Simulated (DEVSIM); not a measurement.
Structure: abrupt In0.49Ga0.51P n-p junction, at 300 K.

| layer (left to right) | material | thickness (μm) | Nd (cm⁻³) | Na (cm⁻³) | τn (s) | τp (s) |
|---|---|---|---|---|---|---|
| 1 | In0.49Ga0.51P | 16.0 | 3.6e16 | - | 1.7e-9 | 1.7e-9 |
| 2 | In0.49Ga0.51P | 34.0 | - | 8e15 | 1.7e-9 | 1.7e-9 |

Left contact: ohmic. Right contact: ohmic. Voltage is applied to the left contact. Recombination: SRH at mid-gap, Auger. Mobility is constant in doping.

This is a model device: material constants are rounded textbook-type values typed into the input, and sizes, dopings and lifetimes were drawn at random. Values at 300 K.

| parameter | In0.49Ga0.51P |
|---|---|
| gap (eV) | 1.89 |
| affinity (eV) | 4 |
| permittivity | 11.8 |
| Nc (cm⁻³) | 9e17 |
| Nv (cm⁻³) | 1.3e19 |
| μn (cm²/Vs) | 1500 |
| μp (cm²/Vs) | 80 |
| Cn (cm⁶/s) | 3e-30 |
| Cp (cm⁶/s) | 3e-30 |

DEVSIM, 1D drift-diffusion, Boltzmann statistics, complete ionisation; no tunnelling, impact ionisation, image-force lowering or self-heating.

Task: Tabulate band edges, carrier densities and field at 5.0 V on the left contact.

Result: Energies count from the Fermi level of the right contact; mesh points crowd at the junctions.

```tsv
x (μm)	Ec (eV)	Ev (eV)	n (cm⁻³)	p (cm⁻³)	field (V/cm)
0.000	-4.917	-6.807	3.6e16	< 1e2	≈ 0
0.04528	-4.917	-6.807	3.6e16	< 1e2	≈ 0
0.1840	-4.917	-6.807	3.6e16	< 1e2	≈ 0
0.5755	-4.917	-6.807	3.6e16	< 1e2	≈ 0
2.571	-4.917	-6.807	3.6e16	< 1e2	≈ 0
7.452	-4.917	-6.807	3.6e16	< 1e2	≈ 0
13.00	-4.917	-6.807	3.6e16	< 1e2	≈ 0
15.33	-4.917	-6.807	3.6e16	< 1e2	≈ 0
15.78	-4.907	-6.797	2.4e16	< 1e2	4500
15.94	-4.256	-6.146	290000	< 1e2	84000
16.00	-3.738	-5.628	< 1e2	< 1e2	110000
16.06	-3.016	-4.906	< 1e2	< 1e2	110000
16.23	-1.365	-3.255	< 1e2	< 1e2	86000
16.71	1.372	-0.518	< 1e2	2.6e10	27000
19.05	1.699	-0.191	< 1e2	8.0e15	≈ 0
25.21	1.699	-0.191	< 1e2	8.0e15	≈ 0
39.15	1.699	-0.191	< 1e2	8.0e15	≈ 0
46.41	1.699	-0.191	< 1e2	8.0e15	≈ 0
49.16	1.699	-0.191	< 1e2	8.0e15	≈ 0
49.72	1.699	-0.191	< 1e2	8.0e15	≈ 0
49.92	1.699	-0.191	< 1e2	8.0e15	≈ 0
50.00	1.699	-0.191	< 1e2	8.0e15	≈ 0
```
